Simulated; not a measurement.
Base system: Cr2GeC (space group P6_3/mmc, No. 194; non-magnetic; a cell from a computed database, its experimental status unchecked).

```
CELL_PARAMETERS angstrom
      2.89859     0.00000     0.00000
     -1.44930     2.51026     0.00000
      0.00000     0.00000    11.89152
ATOMIC_POSITIONS crystal
  Cr 0.66667 0.33333 0.58560
  Cr 0.33333 0.66667 0.41440
  Cr 0.33333 0.66667 0.08560
  Cr 0.66667 0.33333 0.91440
  Ge 0.66667 0.33333 0.25000
  Ge 0.33333 0.66667 0.75000
  C  0.00000 0.00000 0.50000
  C  0.00000 0.00000 0.00000
```

Cartesian axes are those of the cell as printed.

Method: PBEsol, PAW, cutoff 420 eV, scalar-relativistic without spin-orbit coupling.

Perturbation: an isotropic linear strain of −1.95 %; the atoms relax in the strained cell.

Q: Predict the stress tensor and what it implies for the stiffness.

A: Stress of the strained cell less that of the base (GPa, compression positive):
```
   14.6     0.0     0.0
    0.0    14.6     0.0
    0.0     0.0    15.6
```

Then B = −ΔP/(ΔV/V₀) with ΔV/V₀ = -0.0574 gives secant stiffness values (nonlinear terms included at this strain): B (at held cell shape, above the free-shape value) ≈ 261 GPa.

As a check, the harmonic strain energy −½ V₀ Δσ:ε is 30 meV/atom; the computed energy rise is 27 meV/atom.

Stability against distortions was not tested. Seeded moments were not kept for the base. All final runs are without spin polarisation. Cr2GeC has a high density of states at the Fermi level and may be magnetic at this level.
